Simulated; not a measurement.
System: MoSeS (P-3m1, No. 164; start mp-1221404). Method: PBEsol (plane waves, PAW).

Settings: plane-wave cutoff 520 eV, 12×12×4 k mesh (along the axes of the cell as run), Fermi–Dirac smearing 0.01 eV, no spin polarisation, scalar-relativistic PAW data made under PBE.

Cell (relaxed with PBE-D3(BJ)):

```yaml
crystal:
  lattice:
    - [3.21914, 0.00000, 0.00000]
    - [-1.60957, 2.78786, 0.00000]
    - [0.00000, 0.00000, 12.47087]
  atoms:
    - { symbol: Mo, position: [0.00000, 0.00000, 0.26348] }
    - { symbol: Mo, position: [0.00000, 0.00000, 0.73652] }
    - { symbol: Se, position: [0.66667, 0.33333, 0.87327] }
    - { symbol: Se, position: [0.33333, 0.66667, 0.12673] }
    - { symbol: S, position: [0.33333, 0.66667, 0.38596] }
    - { symbol: S, position: [0.66667, 0.33333, 0.61404] }
```

Task: Estimate the band gap, smallest direct gap on the k points sampled and Γ–Γ gap that the calculation returns.

Result: 
* **band gap**: 0.50 eV
* **smallest direct gap on the k points sampled**: 1.62 eV
* **Γ–Γ gap**: 1.92 eV

Note: cell and atoms aren't relaxed at this level (largest force 0.28 eV/Å, pressure -1.0 GPa); the layer spacing is held at its PBE-D3(BJ) value.

Spin–orbit coupling is not included.

Computed values are for the static lattice.

A start named mp-… is a Materials Project structure, which can be a computed phase never made.
